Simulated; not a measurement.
**The (311) surface of fcc Rh in its 1x1 cell, outermost plane spacing 1.15 Å in the ideal cut**

The numbers are results of PBE (plane waves to 420 eV, PAW), not measurements.

Slab: 10 atoms, 10.4 Å thick at the start (thin: gaps and levels are the slab's own); k 14x9x1, smearing 0.1 eV, dipole-corrected; all atoms relaxed; held to the part of the start's symmetry that mesh and held atoms allow; no spin, no spin-orbit, no U.

```yaml
surface energy (mean of both faces): 2.45 J/m^2
surface_energy_before_relaxation: 2.54 J/m²
work_function_of_the_top_face: 4.83 eV
energy_released_by_relaxation: 0.13 eV
cost: very roughly 11 core-minutes
```
